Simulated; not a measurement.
**What strain tensor (xx, yy, zz, yz, xz, xy) = (−1.03, −1.05, −1.74, +0.47, +0.24, +0.27) % does to VBiO4**

Consider VBiO4 (space group I4_1/a, No. 88; a = 5.166 Å, c = 11.779 Å). Axes: x, y, z lie along a, b, c of the conventional cell.

It is then changed as follows: the symmetric strain tensor [-0.0103 0.0027 0.0023; 0.0027 -0.0105 0.0047; 0.0023 0.0047 -0.0174], atoms relaxed at fixed cell.

Method: Kohn–Sham DFT with the PBE functional, run with PAW and 420 eV plane waves, without spin-orbit coupling. Γ-centred 7×7×7 mesh, Fermi–Dirac width 0.05 eV.

```tsv
quantity	base	changed	shift
volume per atom	13.10 Å³	12.61 Å³	-0.49 Å³
space group	I4_1/a (No. 88)	P-1 (No. 2)	–
shortest interatomic distance	1.736 Å	1.727 Å	-0.009 Å
energy relative to the base (free energy F)	0 meV/atom	+8.0 meV/atom	+8.0 meV/atom
pressure (mean of the normal stresses, compression positive)	0.00 GPa	5.19 GPa	+5.19 GPa
band gap (an upper bound: an edge found on the path is not a true extremum; the changed cell)	2.25 eV	2.12 eV	-0.13 eV
largest internal atomic displacement	–	0.025 Å	–
stress (xx, yy, zz, yz, xz, xy; compression positive)	–	(5.28, 5.08, 5.21, -0.46, -0.23, -0.37) GPa	–
```

Spin-orbit coupling, missing from the scalar runs, can matter with Bi. Whether these cells are dynamically stable was not tested. Seeded moments were not kept for the base. The final runs are not spin-polarised.
